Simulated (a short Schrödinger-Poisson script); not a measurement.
Stack: MOS inversion layer, ZrO2 on p-type Si(100), at 300 K.

```tsv
layer	material	thickness (nm)	Na (cm⁻³)
1	ZrO2	5.3	-
2	Si	880	2.4e17
```

The device is made up for the run: typed textbook-type constants, with dimensions and the other settings drawn at random. ZrO2: permittivity 25, conduction-band edge (eV) 1.45, gap (eV) 5.7, electron mass (mₑ) 0.3. Si: permittivity 11.7, conduction-band edge (eV) 0, gap (eV) 1.124, Nv at 300 K (cm⁻³) 3.1e19.

Channel valleys (confinement mass, in-plane density-of-states mass, number): Δ2 0.916, 0.19, 2; Δ4 0.19, 0.417, 4. At the gate the conduction-band edge of layer 1 lies 1.82 eV − eVg above the Fermi level of the channel; the field vanishes at the back. Gaps are held at their typed values at every temperature. Mesh 0.03 nm at interfaces.

From a short Schrödinger-Poisson script (our own, NumPy): 1D Poisson equation in equilibrium, electrons quantum, Hartree (BenDaniel-Duke, 12 states a valley, the channel's in-plane mass for all, wave functions ending at the dielectric), parabolic valleys, classical holes, full ionisation, no traps, pinning or gate leakage.

The same stack at other levels of the model or other numerical settings:

```
run                                          sheet density of all electrons at Vg = 1.15 V (cm⁻²)  sheet density of all electrons at Vg = 0.55 V (cm⁻²)  capacitance at Vg = 1.15 V (μF/cm²)  centroid of the channel electrons at Vg = 1.15 V (nm)  rough cost against the base
-------------------------------------------  ----------------------------------------------------  ----------------------------------------------------  -----------------------------------  -----------------------------------------------------  ---------------------------
base                                                                                      1.10e13                                               1.34e12                                 2.84                                                   1.51                      about 1
electrons treated as classical, Boltzmann                                                 1.61e13                                                     ?                                 3.86                                                      ?                         0.03
electrons treated as classical, Fermi-Dirac                                               1.46e13                                                     ?                                 3.41                                                   0.61                          0.2
mesh six times as coarse                                                                  1.10e13                                               1.34e12                                 2.84                                                   1.50                          0.2
one subband a valley                                                                      1.09e13                                               1.31e12                                 2.84                                                   1.47                          0.5
```

Problem. Complete the blanks.

Solution. 
- electrons treated as classical, Boltzmann, centroid of the channel electrons at Vg = 1.15 V (nm): 0.38
- electrons treated as classical, Fermi-Dirac, sheet density of all electrons at Vg = 0.55 V (cm⁻²): 2.46e12
- electrons treated as classical, Boltzmann, sheet density of all electrons at Vg = 0.55 V (cm⁻²): 2.59e12

The classical rows ignore confinement, and Boltzmann statistics overrate the density once the band edge passes the Fermi level.
